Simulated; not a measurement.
# Antifluorite Na2S

These are r²SCAN (PAW) values and carry that method's errors.

Numerical settings: plane-wave cutoff 560 eV, 10×10×10 k mesh, Fermi–Dirac smearing 0.01 eV, scalar-relativistic PAW data made under PBE.

Cell: measured lattice: a = b = c = 6.5258 Å, α = β = γ = 90.00°.

```yaml
band_gap: 3.06 eV (direct)
```

Note: cell and atoms aren't relaxed at this level (pressure -0.2 GPa).

The computed numbers hold no vibrational or temperature effects.

It cost about 13 core-seconds (a rough figure) of CPU time.
